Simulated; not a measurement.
## PbTiO3: pressure series

The parent structure is PbTiO3 in the cubic perovskite structure (space group Pm-3m, No. 221).

```cif
data_O3PbTi
_chemical_formula_sum 'Pb1 Ti1 O3'
_space_group_name_H-M_alt 'Pm-3m'
_space_group_IT_number 221
_space_group_name_Hall '-P 4 2 3'
_cell_length_a 3.93551
_cell_length_b 3.93551
_cell_length_c 3.93551
_cell_angle_alpha 90.000
_cell_angle_beta 90.000
_cell_angle_gamma 90.000
loop_
_atom_site_label
_atom_site_type_symbol
_atom_site_symmetry_multiplicity
_atom_site_Wyckoff_symbol
_atom_site_fract_x
_atom_site_fract_y
_atom_site_fract_z
_atom_site_occupancy
Pb1 Pb 1 a 0.00000 0.00000 0.00000 1
Ti1 Ti 1 b 0.50000 0.50000 0.50000 1
O1 O 3 c 0.00000 0.50000 0.50000 1
```

Cell and atoms are relaxed at each pressure.

Level of theory: r2SCAN, without spin-orbit coupling, earlier PAW set.

```json
[
 {"pressure (GPa)": "-2", "volume per atom (Å³/atom)": "12.321"},
 {"pressure (GPa)": "-1", "volume per atom (Å³/atom)": "12.256"},
 {"pressure (GPa)": "0", "volume per atom (Å³/atom)": "12.191"},
 {"pressure (GPa)": "1.8", "volume per atom (Å³/atom)": "?"},
 {"pressure (GPa)": "4.2", "volume per atom (Å³/atom)": "11.940"},
 {"pressure (GPa)": "9", "volume per atom (Å³/atom)": "11.684"},
 {"pressure (GPa)": "18", "volume per atom (Å³/atom)": "11.269"},
 {"pressure (GPa)": "30", "volume per atom (Å³/atom)": "10.815"},
 {"pressure (GPa)": "60", "volume per atom (Å³/atom)": "9.974"}
]
```

Q: Fit the third-order Birch–Murnaghan form P(V) = (3B₀/2)[(V₀/V)^(7/3) − (V₀/V)^(5/3)]·[1 + (3/4)(B₀′ − 4)((V₀/V)^(2/3) − 1)] (squares taken in P) to the rows shown and predict the withheld row.

A: Least squares on the printed values gives V₀ = 12.191 Å³/atom, B₀ = 193 GPa, B₀′ = 4.3; this predicts 12.080 Å³/atom, and the run gives 12.080 Å³/atom, in agreement.

Load acts through the strain it causes; cell and atoms are relaxed under it. No phonon test of stability was made. Competing high-pressure phases were not computed. The final runs are not spin-polarised. Many cubic perovskites are stable only at high temperature; tilts and polar distortions were not tested. This is not the structure that PbTiO3 has at room temperature and ambient pressure.
